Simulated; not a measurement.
Start of a relaxation of (PbSe)6/(NaBr)6 rock salt (001) superlattice on PbSe:

```xyz
24
Lattice="4.3973 0.0000 0.0000 0.0000 4.3973 0.0000 0.0000 0.0000 36.4198" Properties=species:S:1:pos:R:3 pbc="T T T"
Pb     0.0000     0.0000     0.0000
Se     2.1987     2.1987     0.0000
Pb     2.1987     2.1987     3.1073
Se     0.0000     0.0000     3.1073
Pb     0.0000     0.0000     6.2146
Se     2.1987     2.1987     6.2146
Pb     2.1987     2.1987     9.3219
Se     0.0000     0.0000     9.3219
Pb     0.0000     0.0000    12.4291
Se     2.1987     2.1987    12.4291
Pb     2.1987     2.1987    15.5364
Se     0.0000     0.0000    15.5364
Na     0.0000     0.0000    18.5714
Br     2.1987     2.1987    18.5714
Na     2.1987     2.1987    21.5341
Br     0.0000     0.0000    21.5341
Na     0.0000     0.0000    24.4968
Br     2.1987     2.1987    24.4968
Na     2.1987     2.1987    27.4595
Br     0.0000     0.0000    27.4595
Na     0.0000     0.0000    30.4221
Br     2.1987     2.1987    30.4221
Na     2.1987     2.1987    33.3848
Br     0.0000     0.0000    33.3848
```

The numbers are results of PBE (plane waves to 420 eV, PAW), not measurements. No spin–orbit coupling. Its k-point mesh 7×7×1, Fermi–Dirac width 0.01 eV.

Held fixed: cell quantities a, b, angles; free forces relaxed under 0.02 eV/Å.

Q: What does it relax into, and how much energy is released?

A: The energy falls by 0.123 eV, and the end has space group P4/nmm, which the start had and the run cannot lower.

```xyz
24
Lattice="4.3973 0.0000 0.0000 0.0000 4.3973 0.0000 0.0000 0.0000 36.7454" Properties=species:S:1:pos:R:3 pbc="T T T"
Pb     0.0000     0.0000     0.1570
Se     2.1987     2.1987     0.0572
Pb     2.1987     2.1987     3.0964
Se     0.0000     0.0000     3.1475
Pb     0.0000     0.0000     6.3288
Se     2.1987     2.1987     6.2935
Pb     2.1987     2.1987     9.3465
Se     0.0000     0.0000     9.3818
Pb     0.0000     0.0000    12.5789
Se     2.1987     2.1987    12.5278
Pb     2.1987     2.1987    15.5183
Se     0.0000     0.0000    15.6181
Na     0.0000     0.0000    18.7321
Br     2.1987     2.1987    18.8036
Na     2.1987     2.1987    21.7684
Br     0.0000     0.0000    21.7402
Na     0.0000     0.0000    24.7167
Br     2.1987     2.1987    24.7289
Na     2.1987     2.1987    27.7040
Br     0.0000     0.0000    27.6918
Na     0.0000     0.0000    30.6523
Br     2.1987     2.1987    30.6805
Na     2.1987     2.1987    33.6886
Br     0.0000     0.0000    33.6171
```
